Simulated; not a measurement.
Cell and atoms of liquid or glassy (it is in mid-quench) Ge-Sb-Te (Ge$_{14}$Sb$_{14}$Te$_{35}$): The frame is taken from the quench, at a set temperature of 797 K (mean kinetic temperature of the ramp that ends there 780 K), run with the CHGNet potential and a short-range wall. The volume is set by the preparation, not predicted. It is a model cell: composition and starting density were chosen by hand, and all elements were melted together. Levels lie close to the Fermi energy in this frame, and no moments were tried. The stretch lasted under a few ps.

```
CELL_PARAMETERS angstrom
     12.82943     0.00000     0.00000
      0.00000    12.82943     0.00000
      0.00000     0.00000    12.82943
ATOMIC_POSITIONS crystal
  Ge 0.85674 0.88754 0.77303
  Ge 0.35351 0.84621 0.73226
  Ge 0.34102 0.62143 0.10483
  Ge 0.28412 0.66529 0.62585
  Ge 0.32780 0.04654 0.14741
  Ge 0.70500 0.55637 0.17103
  Ge 0.20705 0.88557 0.02493
  Ge 0.01293 0.37019 0.22360
  Ge 0.42603 0.96654 0.43852
  Ge 0.05921 0.40740 0.50565
  Ge 0.13163 0.51413 0.10306
  Ge 0.45142 0.67826 0.50034
  Ge 0.68207 0.28673 0.69669
  Ge 0.85543 0.09563 0.99891
  Sb 0.11872 0.01907 0.25575
  Sb 0.88154 0.59966 0.00563
  Sb 0.31804 0.43732 0.63197
  Sb 0.70709 0.19627 0.90945
  Sb 0.41581 0.62295 0.80960
  Sb 0.59165 0.00222 0.73056
  Sb 0.52473 0.62048 0.99796
  Sb 0.35728 0.22079 0.02427
  Sb 0.73679 0.52784 0.64782
  Sb 0.11001 0.05064 0.63441
  Sb 0.70700 0.98452 0.11422
  Sb 0.59870 0.12597 0.24653
  Sb 0.81962 0.89533 0.48704
  Sb 0.24451 0.32777 0.39959
  Te 0.02251 0.85836 0.10406
  Te 0.01169 0.84649 0.60816
  Te 0.29005 0.40491 0.85989
  Te 0.64593 0.43412 0.96888
  Te 0.83660 0.07237 0.64903
  Te 0.01001 0.39020 0.98280
  Te 0.48985 0.19238 0.83882
  Te 0.18977 0.25385 0.72511
  Te 0.06852 0.15923 0.44188
  Te 0.68929 0.07329 0.43902
  Te 0.28912 0.98433 0.86297
  Te 0.28216 0.79898 0.23718
  Te 0.86150 0.65699 0.23448
  Te 0.48615 0.85902 0.88486
  Te 0.86141 0.34269 0.77816
  Te 0.78376 0.68462 0.44977
  Te 0.11282 0.54237 0.67063
  Te 0.86124 0.27395 0.14098
  Te 0.53044 0.59414 0.30718
  Te 0.15587 0.52061 0.34055
  Te 0.27098 0.83653 0.46637
  Te 0.34884 0.40048 0.14442
  Te 0.88402 0.33827 0.46264
  Te 0.01106 0.07780 0.84031
  Te 0.56907 0.38340 0.54112
  Te 0.89256 0.96127 0.24920
  Te 0.20368 0.68654 0.95948
  Te 0.53054 0.88435 0.26264
  Te 0.70012 0.40719 0.34609
  Te 0.84769 0.64994 0.78751
  Te 0.41886 0.09258 0.59764
  Te 0.12574 0.17367 0.10950
  Te 0.37736 0.17018 0.36054
  Te 0.59003 0.77009 0.60912
  Te 0.77955 0.79140 0.96650
```

Level of theory: PBE, scalar-relativistic without spin-orbit coupling, PAW (unnamed code default set, large-core Te) (plane waves to 420 eV). Sampling: one k-point at (1/4, 1/4, 1/4); Fermi-Dirac width 0.1 eV; no spin polarisation. One k-point is coarse where levels lie close to the Fermi energy, as here: forces can move by some tenths of an eV/Å on a denser mesh.

Task: What static pressure (without the ions' kinetic part) does the frame have on this sampling and cutoff?

Result: 1.93 GPa

Task: Predict the force on each atom.

Result: 
```json
[
 {"atom": "Ge1", "Fx": "0.57", "Fy": "0.38", "Fz": "-0.35"},
 {"atom": "Ge2", "Fx": "-0.05", "Fy": "-0.47", "Fz": "-1.65"},
 {"atom": "Ge3", "Fx": "0.19", "Fy": "0.03", "Fz": "0.85"},
 {"atom": "Ge4", "Fx": "-0.14", "Fy": "0.22", "Fz": "0.18"},
 {"atom": "Ge5", "Fx": "-0.38", "Fy": "-0.23", "Fz": "0.59"},
 {"atom": "Ge6", "Fx": "-1.05", "Fy": "-0.96", "Fz": "0.06"},
 {"atom": "Ge7", "Fx": "0.90", "Fy": "0.06", "Fz": "0.71"},
 {"atom": "Ge8", "Fx": "1.05", "Fy": "0.11", "Fz": "0.30"},
 {"atom": "Ge9", "Fx": "0.61", "Fy": "0.12", "Fz": "-0.61"},
 {"atom": "Ge10", "Fx": "1.71", "Fy": "1.14", "Fz": "0.53"},
 {"atom": "Ge11", "Fx": "0.44", "Fy": "0.02", "Fz": "0.20"},
 {"atom": "Ge12", "Fx": "-0.42", "Fy": "-0.47", "Fz": "-0.85"},
 {"atom": "Ge13", "Fx": "-0.45", "Fy": "-0.80", "Fz": "-0.15"},
 {"atom": "Ge14", "Fx": "0.72", "Fy": "-0.30", "Fz": "0.61"},
 {"atom": "Sb15", "Fx": "0.44", "Fy": "-0.54", "Fz": "0.52"},
 {"atom": "Sb16", "Fx": "0.35", "Fy": "-0.66", "Fz": "0.05"},
 {"atom": "Sb17", "Fx": "-0.10", "Fy": "-0.49", "Fz": "-0.15"},
 {"atom": "Sb18", "Fx": "-0.48", "Fy": "0.87", "Fz": "-0.28"},
 {"atom": "Sb19", "Fx": "-0.40", "Fy": "-0.44", "Fz": "-0.39"},
 {"atom": "Sb20", "Fx": "-0.10", "Fy": "0.28", "Fz": "-0.16"},
 {"atom": "Sb21", "Fx": "0.91", "Fy": "0.21", "Fz": "0.37"},
 {"atom": "Sb22", "Fx": "-0.01", "Fy": "-0.02", "Fz": "-0.45"},
 {"atom": "Sb23", "Fx": "-0.32", "Fy": "-0.34", "Fz": "-0.25"},
 {"atom": "Sb24", "Fx": "0.40", "Fy": "-0.39", "Fz": "-0.14"},
 {"atom": "Sb25", "Fx": "0.48", "Fy": "-0.76", "Fz": "-0.52"},
 {"atom": "Sb26", "Fx": "-0.34", "Fy": "0.15", "Fz": "0.29"},
 {"atom": "Sb27", "Fx": "0.55", "Fy": "0.33", "Fz": "0.06"},
 {"atom": "Sb28", "Fx": "-0.94", "Fy": "0.88", "Fz": "0.44"},
 {"atom": "Te29", "Fx": "-0.54", "Fy": "-0.31", "Fz": "-0.08"},
 {"atom": "Te30", "Fx": "0.08", "Fy": "-0.41", "Fz": "0.25"},
 {"atom": "Te31", "Fx": "0.20", "Fy": "0.35", "Fz": "0.22"},
 {"atom": "Te32", "Fx": "0.12", "Fy": "-0.04", "Fz": "0.14"},
 {"atom": "Te33", "Fx": "-0.53", "Fy": "0.63", "Fz": "0.15"},
 {"atom": "Te34", "Fx": "0.05", "Fy": "-0.10", "Fz": "-0.22"},
 {"atom": "Te35", "Fx": "0.09", "Fy": "-0.26", "Fz": "-0.17"},
 {"atom": "Te36", "Fx": "-0.02", "Fy": "-0.01", "Fz": "-0.11"},
 {"atom": "Te37", "Fx": "0.13", "Fy": "0.03", "Fz": "-0.07"},
 {"atom": "Te38", "Fx": "-0.31", "Fy": "0.52", "Fz": "-0.12"},
 {"atom": "Te39", "Fx": "-0.89", "Fy": "1.43", "Fz": "-0.01"},
 {"atom": "Te40", "Fx": "0.19", "Fy": "-0.34", "Fz": "-0.53"},
 {"atom": "Te41", "Fx": "1.08", "Fy": "0.33", "Fz": "0.77"},
 {"atom": "Te42", "Fx": "0.99", "Fy": "0.10", "Fz": "0.82"},
 {"atom": "Te43", "Fx": "0.58", "Fy": "0.57", "Fz": "-0.20"},
 {"atom": "Te44", "Fx": "-0.27", "Fy": "-0.85", "Fz": "-0.10"},
 {"atom": "Te45", "Fx": "-0.34", "Fy": "0.05", "Fz": "-0.26"},
 {"atom": "Te46", "Fx": "-1.86", "Fy": "-1.08", "Fz": "-0.49"},
 {"atom": "Te47", "Fx": "-0.27", "Fy": "0.21", "Fz": "0.06"},
 {"atom": "Te48", "Fx": "-0.36", "Fy": "1.00", "Fz": "0.40"},
 {"atom": "Te49", "Fx": "-0.55", "Fy": "-0.51", "Fz": "0.28"},
 {"atom": "Te50", "Fx": "-0.33", "Fy": "0.60", "Fz": "0.38"},
 {"atom": "Te51", "Fx": "-1.50", "Fy": "-0.59", "Fz": "-0.48"},
 {"atom": "Te52", "Fx": "-0.21", "Fy": "-0.34", "Fz": "0.11"},
 {"atom": "Te53", "Fx": "-0.17", "Fy": "0.24", "Fz": "0.02"},
 {"atom": "Te54", "Fx": "-0.88", "Fy": "0.14", "Fz": "0.59"},
 {"atom": "Te55", "Fx": "-0.10", "Fy": "-0.26", "Fz": "-0.98"},
 {"atom": "Te56", "Fx": "-0.03", "Fy": "0.55", "Fz": "-0.39"},
 {"atom": "Te57", "Fx": "-0.32", "Fy": "0.19", "Fz": "-0.74"},
 {"atom": "Te58", "Fx": "0.67", "Fy": "0.27", "Fz": "0.07"},
 {"atom": "Te59", "Fx": "0.38", "Fy": "0.03", "Fz": "1.29"},
 {"atom": "Te60", "Fx": "0.10", "Fy": "0.50", "Fz": "-0.14"},
 {"atom": "Te61", "Fx": "1.05", "Fy": "-1.74", "Fz": "-0.87"},
 {"atom": "Te62", "Fx": "0.46", "Fy": "0.24", "Fz": "0.40"},
 {"atom": "Te63", "Fx": "-0.83", "Fy": "0.92", "Fz": "0.17"}
]
```
(forces in eV/Å)
